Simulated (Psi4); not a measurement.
Psi4 1.11, HF/def2-svp, scf_type pk: Ga2(mu-F)2(H)4 ([F][GaH2].[F][GaH2]), 8 atoms. The geometry is a generated start, not checked to be a minimum at this level.

```
Property                                          Value
-----------------------  ------------------------------
task                                             energy
method                                              scf
basis                                          def2-svp
memory                                             7 GB
e_convergence                                     1e-08
d_convergence                                     1e-07
guess                    auto, which took SAD (default)
diis_max_vecs                              10 (default)
scf_initial_accelerator                 adiis (default)
basis functions                                     112
```

```xyz
8

Ga     1.5694    -0.0144    -0.0043
Ga    -1.5661     0.0133     0.0044
F     -0.0065     1.2448     0.0086
H      2.1820    -0.0021     1.3966
H      2.1425    -0.0092    -1.4226
F      0.0049    -1.2380     0.0171
H     -2.1743     0.0063     1.4088
H     -2.1520    -0.0007    -1.4086
```

The reference run uses exact four-centre integrals (scf_type = pk). Single runs; times are not shown.

Measured:

```json
[
 {"setting": "scf_type = cd, cholesky_tolerance = 1e-06", "energy against the reference": "+0.15 meV/atom"},
 {"setting": "scf_type = cd, cholesky_tolerance = 1e-05", "energy against the reference": "+0.21 meV/atom"},
 {"setting": "scf_type = cd, cholesky_tolerance = 0.0001 (default)", "energy against the reference": "+5.3 meV/atom"},
 {"setting": "scf_type = cd, cholesky_tolerance = 0.001", "energy against the reference": "+60 meV/atom"}
]
```

Question: How far does the result lie from the reference with scf_type = cd, cholesky_tolerance = 0.01?

Answer: energy against the reference: +740 meV/atom. Total energies are compared; such shifts often cancel in part in energy differences.
